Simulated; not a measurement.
## SiC: Si → Re

Take SiC (space group P6_3mc, No. 186; a = 3.0790 Å, c = 15.1071 Å) as the base.

It is then changed as follows: full substitution Si → Re, then cell and atoms are relaxed.

Level of theory: PBEsol, PAW, cutoff 420 eV, no SOC, earlier PAW set. Settings: 12×12×3 k-points, 0.05 eV Fermi–Dirac smearing, for the changed cell.

The volume per atom increases by 1.028 Å³ to 11.36 Å³ and the density rises by 11.26 g/cm³ to 14.48 g/cm³. The lattice parameter a goes up by 0.389 Å (3.079 Å → 3.468 Å) and the c/a ratio falls by 1.1312, from 4.907 to 3.775. The space group stays P6_3mc (No. 186) and the shortest interatomic distance rises by 0.118 Å to 2.002 Å. The band gap becomes zero (base: 1.92 eV) (an upper bound: an edge found on the path is not a true extremum; the base alone).

Final structure:

```
CELL_PARAMETERS angstrom
      3.46792     0.00000     0.00000
     -1.73396     3.00330     0.00000
      0.00000     0.00000    13.09263
ATOMIC_POSITIONS crystal
  Re 0.00000 0.00000 0.99152
  Re 0.00000 0.00000 0.49152
  Re 0.33333 0.66667 0.14693
  Re 0.66667 0.33333 0.64693
  Re 0.33333 0.66667 0.81223
  Re 0.66667 0.33333 0.31223
  C  0.00000 0.00000 0.14648
  C  0.00000 0.00000 0.64648
  C  0.33333 0.66667 0.30638
  C  0.66667 0.33333 0.80638
  C  0.33333 0.66667 0.97277
  C  0.66667 0.33333 0.47277
```

Cost of the whole job for the changed cell (relaxation, final SCF and bands): around 12 core-minutes (rough).

No phonon test of stability was made. As relaxed here, ReC is a hypothetical phase, not in the database extracts checked. All final runs are without spin polarisation. ReC changed shape or symmetry markedly on relaxing and may have left the parent's structure type.
